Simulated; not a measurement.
Starting structure for Cl on the 1x1 (001) (indexed on the two-atom tetragonal cell) surface of TiAl (cut with top plane Al), one in a 2x2 cell, started at the site 'bridge Al-Al (span 2.8 Å)'.

```xyz
21
Lattice="5.6510 0.0000 0.0000 0.0000 5.6510 0.0000 0.0000 0.0000 27.5000" Properties=species:S:1:pos:R:3 pbc="T T T"
Al     0.0000     0.0000     9.7846
Al     0.0000     2.8255     9.7846
Al     2.8255     0.0000     9.7846
Al     2.8255     2.8255     9.7846
Ti     1.4127     1.4127    11.6905
Ti     1.4127     4.2382    11.6905
Ti     4.2382     1.4127    11.6905
Ti     4.2382     4.2382    11.6905
Al     0.0000     0.0000    13.7500
Al     0.0000     2.8255    13.7500
Al     2.8255     0.0000    13.7500
Al     2.8255     2.8255    13.7500
Ti     1.4127     1.4127    15.8095
Ti     1.4127     4.2382    15.8095
Ti     4.2382     1.4127    15.8095
Ti     4.2382     4.2382    15.8095
Al     0.0000     0.0000    17.7154
Al     0.0000     2.8255    17.7154
Al     2.8255     0.0000    17.7154
Al     2.8255     2.8255    17.7154
Cl     0.0000     1.4127    19.5154
```

These are PBE (plane waves to 420 eV, PAW) values and carry that method's errors.

Set-up: 21 atoms, 7.9 Å thick at the start under the adsorbate (thin: gaps and levels are the slab's own); mesh 5x5x1; 0.1 eV smearing; dipole correction on; 8 atoms held, the rest relaxed; held to the start's symmetry, so lower structures may exist; no spin, no spin-orbit, no U, no dispersion correction. Held atoms (counted from 1): 1, 2, 3, 4, 5, 6, 7, 8.

Task: Which atoms move most when this structure relaxes, how far, and what energy is gained?

Result: the energy falls by 0.19 eV. At the end it is bonded to 2 Al. In PBE it is, or lies within 0.03 eV of, the lowest of the starts that converged. Moves over a fifth of the largest (Å, atoms counted from 1):

```csv
atom,Δx,Δy,Δz
Cl21,0.00,0.00,0.22
Al19,0.00,0.01,-0.08
Al20,0.00,-0.01,-0.08
Ti14,-0.01,0.00,0.05
Ti16,0.01,0.00,0.05
```

Path of the relaxation:

| step | E − E_final (eV) | largest force component (eV/Å) |
|---|---|---|
| 1 | 0.190 | 1.525 |
| 2 | 0.071 | 0.581 |
| 3 | 0.010 | 0.285 |
| 4 | 0.001 | 0.043 |
| 5 | 0.000 | 0.009 |
